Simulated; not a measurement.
A self-consistent single point of TiCd (P4mm, 4 atoms in the cell) with the unnamed code.

Method of the run: PBEsol, default PAW files made with PBE (plane waves; the unnamed code).

The change in words: lattice scaled by 0.98; kpoints.mp_grid.grid: 11 11 4 → 10 10 4; scf.occupations.width: 0.1 eV → 0.05 eV. Reference geometry:
```
CELL_PARAMETERS angstrom
      2.90254     0.00000     0.00000
      0.00000     2.90254     0.00000
      0.00000     0.00000     9.05925
ATOMIC_POSITIONS crystal
  Ti 0.00000 0.50000 0.39679
  Ti 0.50000 0.00000 0.60873
  Cd 0.00000 0.50000 0.86667
  Cd 0.50000 0.00000 0.13333
```

Reference input (self-consistent single point, DFT, PBEsol, plane waves, default PAW files made with PBE): basis.ecutwfc = 420 eV; kpoints.mp_grid.grid = 11 11 4; hamiltonian.xc = pbesol; hamiltonian.pseudopotentials = {kind: paw} (the program's default PAW files); scf.occupations.method = fermi_dirac; scf.occupations.width = 0.1 eV. This run's input differs from it in these lines:

Unnamed-code input:
```diff
@@ -2,5 +2,5 @@
   lattice:
-    - [2.902540, 0.000000, 0.000000]
-    - [0.000000, 2.902540, 0.000000]
-    - [0.000000, 0.000000, 9.059251]
+    - [2.844489, 0.000000, 0.000000]
+    - [0.000000, 2.844489, 0.000000]
+    - [0.000000, 0.000000, 8.878066]
   atoms:
@@ -13,3 +13,3 @@
 kpoints:
-  mp_grid: { grid: [11, 11, 4] }
+  mp_grid: { grid: [10, 10, 4] }
 hamiltonian:
@@ -18,3 +18,3 @@
 scf:
-  occupations: { method: fermi_dirac, width: 0.1 }
+  occupations: { method: fermi_dirac, width: 0.05 }
 output:
```

Output (repeated stretches shortened):

```
SCF iter   1: F=—  HF=-21316.290436 eV  |F-HF|=—  |Δ(HF+E_count)|=         —  Δρ=8.63e-3  dr2=4.99e-2  ethr=1.77e-3  ⟨swp⟩=5.1  Hψ=7778  notcnv=0
all-band conjugate gradients solve this SCF's bands
preconditioner: auto → Kerker (q_TF=auto, 2.676 Å⁻¹)
SCF iter   2: F=—  HF=-21316.280217 eV  |F-HF|=—  |Δ(HF+E_count)|=   1.02e-2  Δρ=3.77e-3  dr2=1.27e-2  ethr=7.80e-5  ⟨swp⟩=2.0  Hψ=4221  notcnv=0  defer=20
   [... lines left out ...]
SCF iter   4: F=—  HF=-21316.277853 eV  |F-HF|=—  |Δ(HF+E_count)|=   1.99e-4  Δρ=2.09e-4  dr2=9.95e-5  ethr=2.34e-6  ⟨swp⟩=2.0  Hψ=2766  notcnv=0  defer=20
SCF iter   5: F=—  HF=-21316.277778 eV  |F-HF|=—  |Δ(HF+E_count)|=   7.51e-5  Δρ=6.65e-5  dr2=5.29e-6  ethr=1.56e-7  ⟨swp⟩=2.0  Hψ=2687  notcnv=0  defer=20
SCF iter   6: F=—  HF=-21316.277777 eV  |F-HF|=—  |Δ(HF+E_count)|=   4.41e-7  Δρ=1.85e-5  dr2=1.03e-6  ethr=8.27e-9  ⟨swp⟩=2.7  Hψ=3950  notcnv=0  defer=20
SCF iter   7: F=-21316.277777 eV  HF=-21316.277777 eV  |F-HF|=4.47e-8  |Δ(HF+E_count)|=   1.23e-7  Δρ=4.52e-6  dr2=5.51e-8  ethr=1.56e-10  ⟨swp⟩=3.8  Hψ=7839  notcnv=0
SCF 1 converged in 7 iterations: F = -21316.277777 eV  dr2 = 5.51e-8
Free energy (F): -21316.277777 eV
Internal energy: -21316.265657 eV  (E = F + TS)
E sigma→0 (E₀):  -21316.271717 eV
Entropy (-TS):   -0.012121 eV (-3.030 meV/atom)
Fermi energy:    15.311948 eV
--- Forces (eV/Å), atoms counted from 1 ---
  atom   1  Ti     0.00000000     0.00000000    -0.62626695
  atom   2  Ti    -0.00000000     0.00000000     0.48673584
  atom   3  Cd    -0.00000000     0.00000000     0.02456764
  atom   4  Cd     0.00000000     0.00000000     0.11494395
--- Stress (GPa, compression-positive) ---
        1.868761       0.000000       0.000000
        0.000000       1.868761       0.000000
        0.000000       0.000000       2.019324
  P = ⅓ Tr σ = 1.9189 GPa (19.189 kbar)
  The stress holds the Pulay correction. Without it, at fixed plane waves, as pw.x and ABINIT print it: P = 1.8875 GPa
```

The run converged in 7 iterations. Against the reference run the free energy falls by 4.6 meV/atom, the pressure goes from -3.68 to 1.92 GPa and the largest force goes from 0.296 to 0.626 eV/Å. The energy change isn't that of compression alone: the smearing width and k-mesh differ too, and the entropy term -TS goes from -0.088 to -0.012 eV per cell.

The starting cell comes from a database of computed structures (which also holds hypothetical and non-ambient phases and stackings), without a prior relaxation at this level. Its lattice was rescaled by up to half a per cent. One atom was moved a little off its site on purpose, which lowers the symmetry to P4mm. For this run, on top of that: lattice scaled by 0.98. Spin polarisation is off. The unnamed code's pressure includes its estimate of the finite-basis (Pulay) stress.
